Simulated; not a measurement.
A computed series for Cd: element substitutions

Base system: Cd in the hcp (Mg type) structure (space group P6_3/mmc, No. 194; a = 2.946 Å, c = 5.603 Å).

Each row replaces one element on all its sites; cell and atoms are relaxed.

The values are results of Kohn–Sham DFT with the PBEsol functional, run with PAW and 420 eV plane waves, no spin-orbit coupling, not measurements.

| variant | c/a ratio | shortest interatomic distance |
|---|---|---|
| base | 1.902 | 2.946 Å |
| Cd → Mg | 1.639 | (withheld) |
| Cd → In | 1.642 | (withheld) |
| Cd → Be | (withheld) | (withheld) |

Problem. What belongs in the blanks?

Solution. 
- Cd → Mg, shortest interatomic distance: 3.167 Å
- Cd → In, shortest interatomic distance: 3.306 Å
- Cd → Be, c/a ratio: 1.574
- Cd → Be, shortest interatomic distance: 2.203 Å

Swap products start from the parent's structure and symmetry; they can be hypothetical, and stability was not tested.
